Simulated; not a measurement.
CdS (I-4m2), the program with PBEsol with spin-orbit coupling, rigid bands: Condition of this run: uniaxial stress zz = -2 GPa (compression positive) (the target of the relaxation). band gap 0.88 eV, N_c = 1.01e18 cm⁻³ and N_v = 3.11e19 cm⁻³ at 300 K, conductivity masses along x (a = (0.00, 2.84, 3.09) Å; b = (2.84, 0.00, 3.09) Å; c = (2.84, 2.84, 0.00) Å) of 0.119 mₑ (electrons) and 0.635 mₑ (holes). Take k_BT = 0.02585 eV.

Task: What built-in voltage has an abrupt junction with N_A = 1e17 and N_D = 1e17 cm⁻³, all dopants ionised?

Result: V_bi = E_g/e − (k_BT/e) ln(N_c N_v/(N_A N_D)) = 0.88 − 0.02585 × 8.05 = 0.67 V. It follows the computed gap one for one.

Task: Find the intrinsic carrier density and the intrinsic Fermi level.

Result: n_i = √(N_c N_v) exp(−E_g/2k_BT) = 5.60e18 × exp(−17.02) = 2.3e11 cm⁻³. The level lies (k_BT/2) ln(N_v/N_c) = 44 meV from mid-gap (positive towards the conduction band). Each 0.1 eV added to the gap lowers n_i by a factor of 6.9.

Task: What thermal injection velocity √(2k_BT/πm) limits a ballistic channel along the direction named?

Result: 1.56e7 cm/s for electrons and 6.75e6 cm/s for holes, a ratio of √(m_h/m_e) = 2.31, for dilute carriers.

Rigid, parabolic bands with the computed gap; masses take one relaxation time for all states.
